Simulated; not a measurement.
Base system: Mg₂Ge in the anti-fluorite structure (space group Fm-3m, No. 225; a = 6.4212 Å). Axes: x, y, z lie along the cube axes.

All numbers come from PBE, PAW, 420 eV (no spin-orbit coupling).

For the base:

| Property | Result |
|---|---|
| Band gap | 0.17 eV |
| Volume per atom | 22.06 Å³ |
| Pressure | 0.0 GPa |

It is then changed as follows: biaxial strain −2.50 %, plane normal [111], relaxed out of plane (Cartesian); in-plane vectors clamped, the third vector and the atoms free.

**Question.** What happens to the energy relative to the base?

**Answer.** The energy increases by 11 meV/atom.

**Question.** What does the calculation give for the band gap after the change?

**Answer.** The band gap becomes zero (base: 0.17 eV).

**Question.** What happens to the volume per atom?

**Answer.** The volume per atom falls by 0.85 Å³ (22.06 Å³ → 21.21 Å³).

**Question.** Predict the new pressure.

**Answer.** The pressure (mean of the normal stresses, compression positive) goes from zero to 2.2 GPa.

Whether these cells are dynamically stable was not tested. The final runs are not spin-polarised. A zero or small gap of Mg2Ge can be the functional's error rather than a property of the material.
